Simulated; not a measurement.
A structure of Ta(As,P) alloy cell Ta4AsP3 (NbAs type start) off equilibrium:

```
CELL_PARAMETERS angstrom
      1.68206    -1.68497    -5.77879
     -6.73153     0.00000    -0.00096
      0.00000     6.73989     0.00000
ATOMIC_POSITIONS crystal
  Ta 0.99361 0.23873 0.74840
  Ta 0.99286 0.75922 0.74822
  Ta 0.99361 0.23873 0.24840
  Ta 0.99286 0.75922 0.24821
  Ta 0.49839 0.12710 0.87460
  Ta 0.51432 0.62467 0.87858
  Ta 0.49839 0.12710 0.37460
  Ta 0.51432 0.62467 0.37858
  P  0.16852 0.04235 0.54213
  As 0.16780 0.54234 0.54195
  P  0.16852 0.04235 0.04213
  As 0.16780 0.54234 0.04195
  P  0.67146 0.41418 0.16786
  P  0.65705 0.91741 0.16426
  P  0.67146 0.41418 0.66787
  P  0.65705 0.91741 0.66426
```

All values below come from PBE (plane waves to 420 eV, PAW). Scalar-relativistic, without spin–orbit coupling; the runs are not spin-polarised. Its k-point mesh 5×5×5, Fermi–Dirac width 0.05 eV.

Question: What forces act on the atoms (eV/Å, in the order given), and what is the pressure?

Answer: 
```json
[
 {"atom": "Ta1", "Fx": "-0.102", "Fy": "0.001", "Fz": "-0.230"},
 {"atom": "Ta2", "Fx": "0.232", "Fy": "0.000", "Fz": "-0.198"},
 {"atom": "Ta3", "Fx": "-0.102", "Fy": "0.001", "Fz": "-0.230"},
 {"atom": "Ta4", "Fx": "0.232", "Fy": "0.000", "Fz": "-0.198"},
 {"atom": "Ta5", "Fx": "0.080", "Fy": "-0.002", "Fz": "-0.040"},
 {"atom": "Ta6", "Fx": "-0.188", "Fy": "-0.002", "Fz": "0.377"},
 {"atom": "Ta7", "Fx": "0.080", "Fy": "-0.002", "Fz": "-0.040"},
 {"atom": "Ta8", "Fx": "-0.188", "Fy": "-0.002", "Fz": "0.377"},
 {"atom": "P9", "Fx": "-0.057", "Fy": "0.001", "Fz": "0.347"},
 {"atom": "As10", "Fx": "0.023", "Fy": "0.001", "Fz": "0.054"},
 {"atom": "P11", "Fx": "-0.057", "Fy": "0.001", "Fz": "0.347"},
 {"atom": "As12", "Fx": "0.023", "Fy": "0.001", "Fz": "0.054"},
 {"atom": "P13", "Fx": "-0.160", "Fy": "0.001", "Fz": "-0.028"},
 {"atom": "P14", "Fx": "0.171", "Fy": "0.001", "Fz": "-0.282"},
 {"atom": "P15", "Fx": "-0.160", "Fy": "0.001", "Fz": "-0.028"},
 {"atom": "P16", "Fx": "0.171", "Fy": "0.001", "Fz": "-0.282"}
]
```

Pressure: -0.86 GPa.
